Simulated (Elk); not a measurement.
A self-consistent single point of Mg (P-3m1, 2 atoms in the cell) with Elk.

Method of the run: LDA (PW92), all-electron FP-LAPW, Elk's shipped species files, default APW+lo basis (Elk 10.2.4).

```
CELL_PARAMETERS angstrom
      1.60018    -2.77160     0.00000
      1.60018     2.77160     0.00000
      0.00000     0.00000     5.19437
ATOMIC_POSITIONS crystal
  Mg 0.33333 0.66667 0.25963
  Mg 0.66667 0.33333 0.75000
```

Reference input (self-consistent single point, DFT, LDA (PW92), all-electron FP-LAPW, Elk's shipped species files, default APW+lo basis): swidth = 0.00367493 Ha; ngridk = 6 6 3; maxscl = 100. This run's input differs from it in these lines:

```diff
@@ -5,2 +5,8 @@
   0.00367493
+
+epspot
+  3.7e-16
+
+epsengy
+  3.7e-14
```

Log, with long lists cut:

```
│ Self-consistent loop started │
│ Loop number : 1 │
 total energy                :     -398.868125441
│ Loop number : 2 │
 total energy                :     -398.872384724
RMS change in Kohn-Sham potential (target) :   0.2084381248E-01 (  0.3700000000E-15)
Absolute change in total energy (target)   :   0.4259283365E-02 (  0.3700000000E-13)
│ Loop number : 3 │
 total energy                :     -398.909940399
RMS change in Kohn-Sham potential (target) :   0.1743878700E-01 (  0.3700000000E-15)
Absolute change in total energy (target)   :   0.3862049606E-01 (  0.3700000000E-13)
│ Loop number : 4 │
   [... lines left out ...]
Absolute change in total energy (target)   :   0.3778040991E-07 (  0.3700000000E-13)
│ Loop number : 98 │
 total energy                :     -399.037658968
RMS change in Kohn-Sham potential (target) :   0.3174593769E-09 (  0.3700000000E-15)
Absolute change in total energy (target)   :   0.3720708719E-07 (  0.3700000000E-13)
│ Loop number : 99 │
 total energy                :     -399.037659015
RMS change in Kohn-Sham potential (target) :   0.3736364131E-09 (  0.3700000000E-15)
Absolute change in total energy (target)   :   0.3785197578E-07 (  0.3700000000E-13)
│ Loop number : 100 │
Reached self-consistent loops maximum

Energies :
 Fermi                       :     0.120459357192
 total energy                :     -399.037659012

Density of states at Fermi energy :    34.84245668
 (states/Hartree/unit cell)

Estimated indirect band gap :   0.9302881115E-02
 from k-point     17 to k-point      5
Estimated direct band gap   :   0.1420193964E-01
 at k-point      5

Charges :
 core                        :    4.000000000
 valence                     :    20.00000000
 interstitial                :    3.041104089
 muffin-tins (core leakage)
  species :    1 (Mg)
   atom    1                 :    10.47944796     (  0.8881784197E-15)
   atom    2                 :    10.47944796     (  0.8881784197E-15)
 total in muffin-tins        :    20.95889591
 total calculated charge     :    23.98900863
 total charge                :    24.00000000
 error                       :   0.1099137196E-01

│ Self-consistent loop stopped │
```

The run ended unconverged after 100 iterations. Mg is a metal: the band gaps estimated in the log are artefacts of the coarse 6 6 3 k-mesh, which misses the points where bands cross the Fermi level. 

The starting cell has typed, rounded lattice constants, without a prior relaxation at this level. Its lattice was rescaled by up to half a per cent. One atom was moved a little off its site on purpose. Values depend on the basis (sphere radii, cutoffs, local orbitals), which need not be converged.
